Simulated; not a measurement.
**ZrGeO₃ (model structure, started from the PbTiO3 type, P4mm, No. 99, 5 atoms in the cell): smallest direct gap on the k points sampled by level of theory**

No measured value is used here.

```csv
level (code),value (eV)
LDA,2.23
PBEsol+SOC,___
r²SCAN+SOC,___
dielectric-dependent PBEsol hybrid,3.47
HSE06+SOC,3.43
PBE0,4.19
```

Q: Complete the blanks.

A: 
- PBEsol+SOC, value (eV): 2.17
- r²SCAN+SOC, value (eV): 2.49

At these levels the smallest gap is indirect and lower: LDA 1.43, PBEsol+SOC 1.39, r²SCAN+SOC 1.65, dielectric-dependent PBEsol hybrid 2.38, HSE06+SOC 2.30, PBE0 2.99 eV. Computed values are for a static lattice. Levels without +SOC have no spin–orbit coupling; where heavier elements are present it shifts gaps, mostly down, and can invert bands.  The dielectric-dependent PBEsol hybrid took an exact-exchange fraction of 0.165 (1/ε∞ as computed). Values are at the PBEsol cell. Cutoffs and k meshes differ between the levels. The program's density-functional and Hartree–Fock values are scalar-relativistic unless marked +SOC, with PAW data made under PBE.

A model structure was made by putting elements into a prototype or built by hand; it is no filed structure, need not be a known phase, and can be a saddle point held by its symmetry.
